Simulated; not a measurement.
# Short convergence ladders for InN (P3m1, 4 atoms in the cell)

```
CELL_PARAMETERS angstrom
      1.76115    -3.05040     0.00000
      1.76115     3.05040     0.00000
      0.00000     0.00000     5.67150
ATOMIC_POSITIONS crystal
  In 0.66667 0.33333 0.50882
  In 0.33333 0.66667 0.00000
  N  0.66667 0.33333 0.87900
  N  0.33333 0.66667 0.37900
```

Base method: PBE (plane waves, PAW).

Base settings: basis.ecutwfc = 420 eV; kpoints.mp_grid.grid = 8 8 5; hamiltonian.xc = pbe; hamiltonian.pseudopotentials = {kind: paw} (the program's default PAW files); scf.occupations.method = fermi_dirac; scf.occupations.width = 0.05 eV.

The count of work is k-points × plane waves × bands × iterations; it is no time. 

**The k-point mesh at a smearing width of 0.05 eV**

The second cell is the first with its lattice scaled by 0.98.

Only quantities that move along the ladder and can be compared are tabulated.

| kpoints.mp_grid.grid | free energy less the last step's (meV/atom) | energy of the compressed cell less the first (meV/atom) | pressure (GPa) | largest difference of a force vector from the last step's (eV/Å) | count of work / last |
|---|---|---|---|---|---|
| 4 4 2 | 15.91 | 71.56 | 7.77 | 0.047 | 0.0082 |
| 6 6 3 | 2.36 | 70.43 | 7.52 | 0.012 | 0.020 |
| 7 7 4 | 0.71 | 70.29 | 7.48 | 0.006 | 0.034 |
| 10 10 5 | 0.08 | 70.15 | 7.46 | 0.002 | 0.070 |
| 12 12 7 | 0.01 | 70.10 | 7.45 | 0.001 | 0.13 |
| 14 14 8 | -0.01 | 70.09 | 7.45 | 0.000 | 0.20 |
| 17 17 10 | -0.01 | 70.08 | 7.45 | 0.000 | 0.35 |
| 21 21 12 | 0.00 | 70.07 | 7.45 | 0.000 | 0.63 |
| 25 25 14 | 0.00 | 70.07 | 7.45 | 0.000 | 1.0 |

Coarsest kpoints.mp_grid.grid that holds the free energy within 2 meV/atom of the last step, with all finer ones: 7 7 4, at 0.034 of the last step's count of work; the step before is off by 2.4 meV/atom.

Coarsest kpoints.mp_grid.grid that holds the pressure within 0.05 GPa of the last step, with all finer ones: 7 7 4, at 0.034 of the last step's count of work; the step before is off by 0.08 GPa.

Coarsest kpoints.mp_grid.grid that holds the forces within 0.02 eV/Å of the last step, with all finer ones: 6 6 3, at 0.020 of the last step's count of work; the step before is off by 0.047 eV/Å.

The energy difference between the two cells stays within 1 meV/atom of the last step's from 6 6 3 on, the total only from 7 7 4 on: much of the error is common to both cells and cancels.

**The width of Gaussian smearing**

In this ladder: kpoints.mp_grid.grid = 13 13 8; scf.occupations.method = gaussian.

Narrow widths need finer meshes than wide ones, so the last steps can hold mesh noise.

Only quantities that move along the ladder and can be compared are tabulated; pressure and forces are left out, as mesh noise rules them at narrow widths.

```tsv
scf.occupations.width	free energy less the last step's (meV/atom)	energy extrapolated to zero width less the last step's (meV/atom)
1 eV	-7.07	5.24
0.5 eV	-0.70	0.40
0.3 eV	-0.17	0.00
0.2 eV	-0.08	-0.03
0.1 eV	-0.02	-0.01
0.05 eV	0.00	0.00
```

Widest scf.occupations.width that holds the free energy within 0.5 meV/atom of the last step, with all finer ones: 0.3 eV; the step before is off by 0.70 meV/atom.

Widest scf.occupations.width that holds the energy extrapolated to zero width within 1 meV/atom of the last step, with all finer ones: 0.5 eV; the step before is off by 5.2 meV/atom.

**The width of cold smearing**

In this ladder: kpoints.mp_grid.grid = 13 13 8; scf.occupations.method = cold.

Narrow widths need finer meshes than wide ones, so the last steps can hold mesh noise.

Only quantities that move along the ladder and can be compared are tabulated; pressure and forces are left out, as mesh noise rules them at narrow widths.

```tsv
scf.occupations.width	free energy less the last step's (meV/atom)
1 eV	402.17
0.3 eV	16.80
0.2 eV	5.40
0.1 eV	3.63
0.05 eV	0.02
0.02 eV	0.00
0.01 eV	0.00
```

Widest scf.occupations.width that holds the free energy within 0.5 meV/atom of the last step, with all finer ones: 0.05 eV; the step before is off by 3.6 meV/atom.

On the base run: the starting cell has typed, rounded lattice constants, without a prior relaxation at this level. Its lattice was rescaled by up to half a per cent. One atom was moved a little off its site on purpose. In the base run, with a pressure of about 7 GPa the cell is away from its equilibrium volume at this level. The program's pressure includes its estimate of the finite-basis (Pulay) stress. The run gives no clean gap (levels at the Fermi energy touch, overlap or are partly filled at this smearing), which alone does not show that the compound is a metal.

Left out of this page: 3 runs of the series outside the window shown, repeating another row's setting, or not comparable.

Keys are those of the program.
